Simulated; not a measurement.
**Si, response to strain**

Start from Si in the diamond structure (space group Fd-3m, No. 227; a = 5.470 Å). Axes: x, y, z lie along the cube axes.

Strains are applied to the cell and any free atomic positions relax.

Method: plane-wave PAW DFT at the PBE level (unnamed code 420 eV), no spin-orbit coupling.

Candidates:
(a) uniaxial strain ε_zz = +1.00 %
(b) uniaxial strain ε_zz = −3.00 %
(c) uniaxial strain ε_zz = −2.50 %
(d) uniaxial strain ε_zz = +1.50 %
(e) uniaxial strain ε_zz = +2.00 %

Notes on the quantities. energy relative to the base: free energy F.

Problem. Order them by energy relative to the base, lowest first.

Solution. (a) uniaxial strain ε_zz = +1.00 % (+1.0 meV/atom), (d) uniaxial strain ε_zz = +1.50 % (+2.2 meV/atom), (e) uniaxial strain ε_zz = +2.00 % (+3.9 meV/atom), (c) uniaxial strain ε_zz = −2.50 % (+6.2 meV/atom), (b) uniaxial strain ε_zz = −3.00 % (+8.9 meV/atom)

Stability against distortions was not tested.
